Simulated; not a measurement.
Start of a relaxation of (Si,C)3N4 alloy cell C3N8Si3 (beta-Si3N4 type start), prepared with a machine-learned potential:

```yaml
crystal:
  lattice:
    - [0.00000, 0.00000, 5.38558]
    - [7.13990, -0.06942, 0.00000]
    - [-3.62967, 6.10894, 0.00000]
  atoms:
    - { symbol: Si, position: [0.37500, 0.23543, 0.81043] }
    - { symbol: Si, position: [0.87500, 0.23543, 0.81043] }
    - { symbol: C, position: [0.12500, 0.77971, 0.17640] }
    - { symbol: C, position: [0.62500, 0.77971, 0.17640] }
    - { symbol: Si, position: [0.12500, 0.40384, 0.23195] }
    - { symbol: Si, position: [0.62500, 0.40384, 0.23195] }
    - { symbol: C, position: [0.37500, 0.59804, 0.78750] }
    - { symbol: C, position: [0.87500, 0.59804, 0.78750] }
    - { symbol: C, position: [0.37500, 0.17689, 0.40018] }
    - { symbol: C, position: [0.87500, 0.17689, 0.40018] }
    - { symbol: Si, position: [0.12500, 0.81062, 0.59777] }
    - { symbol: Si, position: [0.62500, 0.81062, 0.59777] }
    - { symbol: N, position: [0.37500, 0.32736, 0.63665] }
    - { symbol: N, position: [0.87500, 0.32736, 0.63665] }
    - { symbol: N, position: [0.12500, 0.68282, 0.31620] }
    - { symbol: N, position: [0.62500, 0.68282, 0.31620] }
    - { symbol: N, position: [0.37500, 0.96472, 0.69551] }
    - { symbol: N, position: [0.87500, 0.96472, 0.69551] }
    - { symbol: N, position: [0.12500, 0.02766, 0.32208] }
    - { symbol: N, position: [0.62500, 0.02766, 0.32208] }
    - { symbol: N, position: [0.12500, 0.31907, 0.96745] }
    - { symbol: N, position: [0.62500, 0.31907, 0.96745] }
    - { symbol: N, position: [0.37500, 0.70896, 0.03265] }
    - { symbol: N, position: [0.87500, 0.70896, 0.03265] }
    - { symbol: N, position: [0.37500, 0.30620, 0.29929] }
    - { symbol: N, position: [0.87500, 0.30620, 0.29929] }
    - { symbol: N, position: [0.12500, 0.65866, 0.72596] }
    - { symbol: N, position: [0.62500, 0.65866, 0.72596] }
```

Calculation: PBE (plane waves to 420 eV, PAW). Spin–orbit coupling is left out. Its k-point mesh 4×4×4, Fermi–Dirac width 0.01 eV.

Held fixed: nothing of the cell; free forces relaxed under 0.03 eV/Å.

Q: What does it relax into, and how much energy is released?

A: The energy falls by 0.310 eV, and the end has space group Pm, which the start had and the run cannot lower.

```yaml
crystal:
  lattice:
    - [0.00000, 0.00000, 5.45966]
    - [7.17474, -0.04665, 0.00000]
    - [-3.62828, 6.07026, 0.00000]
  atoms:
    - { symbol: Si, position: [0.37500, 0.23937, 0.81816] }
    - { symbol: Si, position: [0.87500, 0.23937, 0.81816] }
    - { symbol: C, position: [0.12500, 0.77963, 0.17753] }
    - { symbol: C, position: [0.62500, 0.77963, 0.17753] }
    - { symbol: Si, position: [0.12500, 0.40574, 0.23740] }
    - { symbol: Si, position: [0.62500, 0.40574, 0.23740] }
    - { symbol: C, position: [0.37500, 0.58496, 0.77406] }
    - { symbol: C, position: [0.87500, 0.58496, 0.77406] }
    - { symbol: C, position: [0.37500, 0.18079, 0.40467] }
    - { symbol: C, position: [0.87500, 0.18079, 0.40467] }
    - { symbol: Si, position: [0.12500, 0.82006, 0.60085] }
    - { symbol: Si, position: [0.62500, 0.82006, 0.60085] }
    - { symbol: N, position: [0.37500, 0.33437, 0.64380] }
    - { symbol: N, position: [0.87500, 0.33437, 0.64380] }
    - { symbol: N, position: [0.12500, 0.67968, 0.31713] }
    - { symbol: N, position: [0.62500, 0.67968, 0.31713] }
    - { symbol: N, position: [0.37500, 0.96925, 0.69372] }
    - { symbol: N, position: [0.87500, 0.96925, 0.69372] }
    - { symbol: N, position: [0.12500, 0.02873, 0.33491] }
    - { symbol: N, position: [0.62500, 0.02873, 0.33491] }
    - { symbol: N, position: [0.12500, 0.32068, 0.96989] }
    - { symbol: N, position: [0.62500, 0.32068, 0.96989] }
    - { symbol: N, position: [0.37500, 0.70596, 0.02539] }
    - { symbol: N, position: [0.87500, 0.70596, 0.02539] }
    - { symbol: N, position: [0.37500, 0.30154, 0.29550] }
    - { symbol: N, position: [0.87500, 0.30154, 0.29550] }
    - { symbol: N, position: [0.12500, 0.64922, 0.70700] }
    - { symbol: N, position: [0.62500, 0.64922, 0.70700] }
```
